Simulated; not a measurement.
A structure of tetragonal HfO2 (1 1 0) on alpha cristobalite (0 0 1), 2 In on Hf sites and one O taken out at each interface, 2 anions of the cut taken off so that formal charges cancel (film strained to the substrate, faces as cut) off equilibrium:

```
CELL_PARAMETERS angstrom
      5.08306     0.00005     0.02722
     -0.00198     5.06964     0.36901
      2.68805    -0.62162    25.34822
ATOMIC_POSITIONS crystal
  Si 0.97410 0.45379 0.16918
  Si 0.58854 0.08748 0.02799
  Si 0.51232 0.56447 0.09976
  Si 0.01861 0.93675 0.23950
  O  0.02292 0.64337 0.21670
  O  0.20253 0.49256 0.11924
  O  0.50646 0.87255 0.07725
  O  0.68720 0.52293 0.14919
  O  0.97356 0.14858 0.19148
  O  0.63493 0.37140 0.05376
  Si 0.84931 0.42950 0.45094
  Si 0.47832 0.00388 0.30950
  Si 0.38086 0.48997 0.38020
  Si 0.87052 0.91764 0.52109
  O  0.95755 0.66624 0.48484
  O  0.09340 0.37111 0.40591
  O  0.35415 0.78688 0.35444
  O  0.58639 0.52079 0.42419
  O  0.78556 0.94322 0.28855
  O  0.75264 0.15942 0.48579
  O  0.30364 0.00018 0.25974
  O  0.48497 0.29449 0.33373
  In 0.76116 0.48324 0.61912
  In 0.29323 0.94006 0.61347
  O  0.63926 0.77949 0.56579
  O  0.09548 0.05640 0.55047
  Hf 0.22431 0.40030 0.70944
  Hf 0.70805 0.94846 0.72448
  O  0.52409 0.68328 0.68322
  O  0.52953 0.18282 0.65410
  O  0.13447 0.56552 0.63253
  O  0.02188 0.10631 0.67771
  Hf 0.73565 0.45268 0.81569
  Hf 0.21203 0.97821 0.83180
  O  0.95278 0.64337 0.74641
  O  0.97185 0.16116 0.77989
  O  0.47288 0.73928 0.79266
  O  0.47899 0.23778 0.76067
  In 0.19497 0.40239 0.93216
  In 0.66870 0.95095 0.91893
  O  0.45561 0.23638 0.86563
  O  0.88913 0.74214 0.85547
  O  0.94124 0.24459 0.88424
  O  0.83341 0.95734 0.99036
  O  0.31676 0.76814 0.90566
  O  0.38271 0.15774 0.98360
```

Computed with PBE (plane waves to 420 eV, PAW). No spin–orbit coupling; the runs are not spin-polarised. Its k-point mesh 5×5×1, Fermi–Dirac width 0.05 eV.

Question: What forces act on the atoms (eV/Å, in the order given), and what is the pressure?

Answer: 
```csv
atom,Fx,Fy,Fz
Si1,-0.002,0.010,-0.076
Si2,0.202,-0.084,0.068
Si3,-0.167,0.210,-0.094
Si4,0.001,0.017,-0.075
O5,0.135,-0.032,-0.003
O6,0.148,-0.135,0.041
O7,-0.079,-0.161,-0.026
O8,-0.010,0.214,0.009
O9,-0.148,0.060,0.050
O10,0.165,0.029,0.029
Si11,-0.041,0.033,-0.049
Si12,0.084,0.040,-0.064
Si13,-0.059,0.042,-0.061
Si14,-0.019,-0.035,0.039
O15,-0.071,-0.038,-0.025
O16,0.114,0.092,0.130
O17,-0.045,0.013,-0.054
O18,0.038,-0.090,-0.071
O19,-0.006,-0.077,-0.014
O20,0.072,0.058,0.015
O21,-0.064,0.106,0.083
O22,-0.050,-0.059,0.076
In23,0.070,-0.088,0.035
In24,-0.028,-0.006,0.109
O25,-0.033,0.077,-0.037
O26,-0.057,0.029,0.025
Hf27,-0.145,-0.050,0.115
Hf28,0.086,-0.021,0.109
O29,-0.003,-0.031,-0.071
O30,0.029,-0.014,-0.059
O31,0.000,0.023,-0.057
O32,0.044,0.013,-0.050
Hf33,0.042,-0.230,0.052
Hf34,0.089,0.179,-0.043
O35,0.067,0.007,-0.086
O36,-0.040,-0.006,-0.081
O37,-0.013,-0.013,-0.016
O38,-0.007,-0.040,-0.020
In39,0.018,-0.438,0.028
In40,0.069,0.001,0.059
O41,-0.038,-0.010,-0.049
O42,-0.034,-0.038,0.166
O43,0.024,-0.035,-0.085
O44,0.045,0.272,0.137
O45,0.013,-0.038,0.054
O46,-0.396,0.243,-0.163
```

Pressure: 1.74 GPa.
